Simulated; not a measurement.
ZrO2: pressure series

The parent structure is ZrO2 in the fluorite structure (space group Fm-3m, No. 225; a = 5.116 Å).

Cell and atoms are relaxed at each pressure.

Levels (PAW): PBE (420 eV, no spin-orbit coupling); r2SCAN (500 eV, without spin-orbit coupling).

The base cell above is that of PBE; each level relaxes its own structures.

```tsv
case	shift of the gap caused by the change, PBE	shift of the gap caused by the change, r2SCAN
pressure −2 GPa	-0.02 eV	[?]
pressure −1 GPa	-0.01 eV	-0.01 eV
pressure 0.9 GPa	+0.01 eV	[?]
pressure 2.1 GPa	+0.02 eV	+0.02 eV
pressure 4.5 GPa	+0.05 eV	+0.05 eV
pressure 9 GPa	+0.10 eV	+0.10 eV
pressure 15 GPa	+0.16 eV	[?]
pressure 22.5 GPa	+0.22 eV	[?]
pressure 30 GPa	+0.28 eV	+0.29 eV
```

### Question
What belongs in the blanks?

### Answer

- pressure −2 GPa, shift of the gap caused by the change, r2SCAN: -0.02 eV
- pressure 0.9 GPa, shift of the gap caused by the change, r2SCAN: +0.01 eV
- pressure 15 GPa, shift of the gap caused by the change, r2SCAN: +0.16 eV
- pressure 22.5 GPa, shift of the gap caused by the change, r2SCAN: +0.23 eV

The shifts at the two levels agree to within about 0.02 eV, though the gaps themselves don't: without pressure, PBE gives 3.32 eV and r2SCAN 3.89 eV. They put the cases in the same order.

Load acts through the strain it causes; cell and atoms are relaxed under it. Whether these cells are dynamically stable was not tested. No other phases were tried under pressure. This is not the structure that ZrO2 has at room temperature and ambient pressure.
